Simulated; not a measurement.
N on the (0001) surface of wurtzite GaN (2x2 Ga adatom at T4; a constructed slab, bottom: 3 H on 4 bottom sites), one in a cell of 36 Å²: adsorption energies (eV for each) against ½ N2(g) (plane waves, PAW). Structures relaxed with PBE; the other functionals are single points on them, with slab and gas at the same level. No dispersion, zero-point or thermal terms. Rows are starts at which the adsorbate stayed; left out, since it moved away, changed or didn't bind there, or the run didn't converge: hollow Ga-Ga-Ga; hollow Ga-Ga-Ga over Ga at depth 2.1 Å.

Host crystal: wurtzite GaN, with a band gap (PBE, scalar-relativistic without spin-orbit coupling).

Model: 45 atoms with the adsorbate; slab 13.9 Å thick at the start with caps and adatoms, without the adsorbate (thin: gaps and levels are the slab's own), 4x4x1 mesh, Fermi-Dirac 0.01 eV, dipole correction, 23 atoms held, the rest relaxed; each run with such symmetry as its start has; spin-polarised, no spin-orbit, no U, no dispersion correction.

```
site                        PBE  RPBE  r2SCAN
-------------------------  ----  ----  ------
top Ga                     3.62     …    3.55
over Ga at depth 1.7 Å     1.06     …    0.86
over Ga at depth 1.7 Å #2  1.06     …    0.86
```

Question: Fill in the missing entries.

Answer: 
- top Ga, RPBE: 3.53
- over Ga at depth 1.7 Å, RPBE: 1.17
- over Ga at depth 1.7 Å #2, RPBE: 1.17

RPBE moves the energies by 0.04 eV on average against PBE, and r2SCAN by -0.15 eV. The two lowest rows agree to 0.01 eV at all three levels, so they are most likely the same or an equivalent site reached from two starts, not two competing sites.

The program is a quantum-chemistry and plane-wave code.
